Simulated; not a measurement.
# TiBe12: uniaxial strain ε_zz = −2.31 %

Consider TiBe12 (space group P6/mmm, No. 191; a = 4.212 Å, c = 7.294 Å; a cell from a computed database, its experimental status unchecked). Axes: x lies along a and z along c of the hexagonal cell.

One thing is altered: uniaxial strain ε_zz = −2.31 %, all other strain components held at zero, atoms relaxed at fixed cell.

Calculations: PBEsol (plane waves to 420 eV, PAW, without spin-orbit coupling). k-mesh 10×10×5 (Γ-centred); smearing 0.05 eV (Fermi–Dirac).

```json
[
 {"quantity": "volume per atom", "base": "8.62 Å³", "changed": "8.42 Å³", "shift": "-0.20 Å³"},
 {"quantity": "space group", "base": "P6/mmm (No. 191)", "changed": "P6/mmm (No. 191)", "shift": "–"},
 {"quantity": "shortest interatomic distance", "base": "3.980 bohr", "changed": "3.977 bohr", "shift": "-0.003 bohr"},
 {"quantity": "energy relative to the base (free energy F)", "base": "0 meV/atom", "changed": "+5.0 meV/atom", "shift": "+5.0 meV/atom"},
 {"quantity": "pressure (mean of the normal stresses, compression positive)", "base": "0.0 GPa", "changed": "3.1 GPa", "shift": "+3.1 GPa"},
 {"quantity": "band gap", "base": "zero", "changed": "zero", "shift": "–"},
 {"quantity": "stress (xx, yy, zz, yz, xz, xy; compression positive) (rough)", "base": "–", "changed": "(0.6, 0.6, 8.2, 0.0, 0.0, 0.0) GPa", "shift": "–"}
]
```

Cost of the whole job for the changed cell (relaxation, final SCF and bands): around 22 core-seconds (rough).

Without a gap, meshes like the base's 10×10×5 leave anisotropic stresses uncertain by several tenths of a GPa, and small strain energies with them. Stability against distortions was not tested. The final runs are not spin-polarised. TiBe12 has a high density of states at the Fermi level and may be magnetic at this level.

The program is a quantum-chemistry and plane-wave code.
